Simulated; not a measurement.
Consider SrTe in the rock salt structure (space group Fm-3m, No. 225; a = 6.607 Å). Axes: x, y, z lie along the cube axes.

Structures relaxed with PBEsol (PAW; 420 eV plane waves; scalar-relativistic without spin-orbit coupling).

Base:

Simulated powder pattern, Co Kα, λ = 1.79026 Å (kinematic, ideal powder, no thermal factors, no anomalous dispersion; the 8 strongest lines at most, above 2 %, up to 2θ = 90°):

| 2θ (°) | I/Imax (%) | hkl |
|---|---|---|
| 27.14 | 5.3 | (111) |
| 31.44 | 100 | (200) |
| 45.07 | 75 | (220) |
| 53.41 | 2.4 | (311) |
| 55.98 | 27 | (222) |
| 65.63 | 13 | (400) |
| 74.59 | 35 | (420) |
| 83.17 | 27 | (422) |

After one change:

Simulated powder pattern, Co Kα, λ = 1.79026 Å (kinematic, ideal powder, no thermal factors, no anomalous dispersion; the 8 strongest lines at most, above 2 %, up to 2θ = 90°):

```json
[
 {"2θ (°)": "31.25", "I/Imax (%)": "54"},
 {"2θ (°)": "32.27", "I/Imax (%)": "100"},
 {"2θ (°)": "45.54", "I/Imax (%)": "78"},
 {"2θ (°)": "46.29", "I/Imax (%)": "37"},
 {"2θ (°)": "56.91", "I/Imax (%)": "41"},
 {"2θ (°)": "74.63", "I/Imax (%)": "19"},
 {"2θ (°)": "76.29", "I/Imax (%)": "18"},
 {"2θ (°)": "85.27", "I/Imax (%)": "27"}
]
```

Problem. Name the change that was made.
A. biaxial strain +2.50 %, plane normal [001], relaxed out of plane
B. biaxial strain −0.50 %, plane normal [001], relaxed out of plane
C. biaxial strain −1.50 %, plane normal [001], relaxed out of plane
D. biaxial strain −2.50 %, plane normal [001], relaxed out of plane

Solution. D, biaxial strain −2.50 %, plane normal [001], relaxed out of plane. Its volume per atom is 34.47 Å³ against 36.05 Å³, and its space group is I4/mmm (No. 139).

No phonon test of stability was made.
